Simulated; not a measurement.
# Effect of strain tensor (xx, yy, zz, yz, xz, xy) = (+1.75, +0.17, +1.76, −1.00, −1.13, −1.12) % on hypothetical rock salt GaSb

Base system: GaSb in the rock salt structure (space group Fm-3m, No. 225; a = 5.712 Å; a hypothetical phase, not in the database extracts checked; relaxed with 0.1 eV smearing). Axes: x, y, z lie along the cube axes.

One thing is altered: the symmetric strain tensor [0.0175 -0.0112 -0.0113; -0.0112 0.0017 -0.0100; -0.0113 -0.0100 0.0176]; the atoms relax in the strained cell.

Calculations: PBE-D3(BJ), spin-orbit coupling left out. k-mesh 18×18×18 (Γ-centred); smearing 0.1 eV (Fermi–Dirac).

- Space group = P-1 (No. 2) (base Fm-3m (No. 225))
- Shortest interatomic distance = 2.861 Å (base 2.856 Å)
- Energy relative to the base (free energy F) = +7.8 meV/atom
- Band gap = zero (base zero)
- Stress (xx, yy, zz, yz, xz, xy; compression positive) = (-2.5, -1.1, -2.5, 0.2, 0.2, 0.2) GPa

Cost of the whole job for the changed cell (relaxation, final SCF and bands): roughly 5 core-minutes.

Stability against distortions was not tested. The base started in Pnma and relaxed to Fm-3m at this level. The final runs are not spin-polarised.
